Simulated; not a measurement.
Base system: HfO2 (space group P4_2/nmc, No. 137; a = 3.567 Å, c = 5.166 Å). Axes: x, y, z lie along a, b, c of the conventional cell.

Level of theory: PBEsol/PAW, scalar-relativistic without spin-orbit coupling.

Before the change:

| Item | Value |
|---|---|
| Smallest direct gap | 4.65 eV |

Perturbation: uniaxial strain ε_xx = +2.79 %, all other strain components held at zero; the atoms relax in the strained cell.

Q: Predict the new smallest direct gap and energy relative to the base.

A: The smallest direct gap drops by 0.16 eV to 4.49 eV; the energy rises by 9.8 meV/atom.

Spin-orbit coupling, missing from the scalar runs, can matter with Hf. No phonon test of stability was made. This is not the structure that HfO2 has at room temperature and ambient pressure.
